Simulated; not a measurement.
Surface energy of the (110) surface of rock-salt LiF in its 1x1 cell (cut with top plane F + Li, bottom plane F + Li), outermost plane spacing 1.44 Å in the ideal cut, worked from total energies, which count from the potentials' own zero.

These are PBE (plane waves to 420 eV, PAW) values and carry that method's errors.

Model: 18-atom slab, F9Li9, 11.5 Å thick at the start, 9x6x1 mesh, Fermi-Dirac 0.025 eV, dipole correction, all atoms relaxed; start symmetry kept, larger cells not searched; no spin, no spin-orbit, no U.

```tsv
quantity	value
slab, F9Li9	-9144.4589 eV
bulk cell, FLi, on the slab's in-plane mesh	-1016.1708 eV
area of one face	11.703 Å²
```

What surface energy follows, as the mean over the slab's two faces?

the slab holds N = 9 bulk cells, so E(slab) − N·E(bulk) = 1.078 eV. Divided by 2A = 23.41 Å² this is 46.1 meV/Å², and with 1 eV/Å² = 16.02 J/m², γ = 0.74 J/m².
